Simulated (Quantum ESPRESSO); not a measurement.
# Several settings converged on Cd (P-3m1, 2 atoms in the cell)

```xyz
2
Lattice="2.9711 0.0000 0.0000 -1.4855 2.5730 0.0000 0.0000 0.0000 5.6031" Properties=species:S:1:pos:R:3 pbc="T T T"
Cd     0.0000     1.7153     1.4508
Cd     1.4855     0.8577     4.2024
```

Base method: PBE, GBRV 1.5 ultrasoft (PBE) pseudopotentials (plane waves; Quantum ESPRESSO 7.5).

Base settings: ecutwfc = 40 Ry; ecutrho = 200 Ry; occupations = smearing; smearing = gaussian; degauss = 0.0073499 Ry; potentials = {Cd: cd_pbe_v1.uspp.F.UPF}; K_POINTS = automatic 9 9 4 0 0 0; conv_thr = 1e-11 Ry; mixing_beta = 0.4.

The count of work is k-points × plane waves × bands × iterations; it is no time. Core times come from one kind of shared machine, to one figure; runs under 30 s give none.

**Shifted k-point meshes**

Only quantities that move along the ladder and can be compared are tabulated.

```csv
K_POINTS,free energy less the last step's (meV/atom),pressure (GPa),largest difference of a force vector from the last step's (eV/Å),count of work / last
automatic 2 2 1 1 1 1,-1065.33,-1.95,0.119,0.0031
automatic 3 3 2 1 1 1,15.86,2.90,0.020,0.0084
automatic 5 5 2 1 1 1,13.18,2.95,0.007,0.019
automatic 6 6 3 1 1 1,5.95,3.23,0.002,0.043
automatic 7 7 4 1 1 1,16.11,3.20,0.007,0.072
automatic 18 18 9 1 1 1,0.00,3.15,0.000,1.0
```

Coarsest K_POINTS that holds the pressure within 0.5 GPa of the last step, with all finer ones: automatic 3 3 2 1 1 1, at 0.0084 of the last step's count of work; the step before is off by 5.1 GPa.

Coarsest K_POINTS that holds the forces within 0.01 eV/Å: not settled: the last two steps still differ by 0.007 eV/Å, over half the tolerance, so the ladder does not show it.

Coarsest K_POINTS that holds the free energy within 5 meV/atom: not settled: the last two steps still differ by 16 meV/atom, over half the tolerance, so the ladder does not show it.

**The width of Fermi-Dirac smearing**

In this ladder: smearing = fermi-dirac; K_POINTS = automatic 15 15 7 0 0 0.

Narrow widths need finer meshes than wide ones, so the last steps can hold mesh noise.

Only quantities that move along the ladder and can be compared are tabulated; pressure and forces are left out, as mesh noise rules them at narrow widths.

| degauss | free energy less the last step's (meV/atom) | energy extrapolated to zero width less the last step's (meV/atom) | core time / last (rough) |
|---|---|---|---|
| 0.073499 Ry | -526.46 | 29.11 | 2 |
| 0.036749 Ry | -116.30 | 11.29 | 0.8 |
| 0.02205 Ry | -35.06 | 4.63 | 1 |
| 0.0073499 Ry | 0.00 | 0.00 | 1 |

Widest degauss that holds the energy extrapolated to zero width within 2 meV/atom: not settled: the last two steps still differ by 4.6 meV/atom, over half the tolerance, so the ladder does not show it.

Widest degauss that holds the free energy within 5 meV/atom: not settled: the last two steps still differ by 35 meV/atom, over half the tolerance, so the ladder does not show it.

The extrapolation to zero width removes most of the smearing's effect on the energy.

**The SCF threshold**

The mesh stays at the base's, so the ladder's end is converged at best in this setting alone.

Only quantities that move along the ladder and can be compared are tabulated.

| conv_thr | free energy less the last step's (meV/atom) | largest difference of a force vector from the last step's (eV/Å) | count of work / last |
|---|---|---|---|
| 0.0073 Ry | 15.76 | 0.310 | 0.15 |
| 7.3e-05 Ry | 0.04 | 0.018 | 0.38 |
| 7.3e-07 Ry | 0.00 | 0.002 | 0.54 |
| 7.3e-09 Ry | 0.00 | 0.000 | 0.62 |
| 1e-11 Ry | 0.00 | 0.000 | 0.92 |
| 7.3e-14 Ry | 0.00 | 0.000 | 1.0 |

Coarsest conv_thr that holds the free energy within 5 meV/atom of the last step, with all finer ones: 7.3e-05 Ry, at 0.38 of the last step's count of work; the step before is off by 16 meV/atom.

Coarsest conv_thr that holds the forces within 0.005 eV/Å of the last step, with all finer ones: 7.3e-07 Ry; the step before is off by 0.018 eV/Å.

On the base run: the starting cell has typed, rounded lattice constants, without a prior relaxation at this level. Its lattice was rescaled by up to half a per cent. One atom was moved a little off its site on purpose. In the base run, with a pressure of about 4 GPa the cell is away from its equilibrium volume at this level.

Left out of this page: 2 runs of the series outside the window shown, repeating another row's setting, or not comparable.
